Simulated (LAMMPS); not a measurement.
Atomistic model of a symmetric tilt boundary about [001] in Cu (fcc), boundary plane (12 5 0) of one grain on (12 -5 0) of the other.

Model: classical force field (static), pair style eam/alloy, file AlCu.eam.alloy (LAMMPS).

Starting crystal:

```cif
data_Cu4
_chemical_formula_sum 'Cu4'
_space_group_name_H-M_alt 'Fm-3m'
_space_group_IT_number 225
_space_group_name_Hall '-F 4 2 3'
_cell_length_a 3.61473
_cell_length_b 3.61473
_cell_length_c 3.61473
_cell_angle_alpha 90.000
_cell_angle_beta 90.000
_cell_angle_gamma 90.000
loop_
_atom_site_label
_atom_site_type_symbol
_atom_site_symmetry_multiplicity
_atom_site_Wyckoff_symbol
_atom_site_fract_x
_atom_site_fract_y
_atom_site_fract_z
_atom_site_occupancy
Cu1 Cu 4 a 0.00000 0.00000 0.00000 1
```

### Question
Estimate the boundary energy (lowest found), the disorientation (full cubic symmetry), the largest excess energy of an atom for this model.

### Answer
boundary energy (lowest found): 0.963 J/m²; disorientation (full cubic symmetry): 44.76 °; largest excess energy of an atom: 0.37 eV.
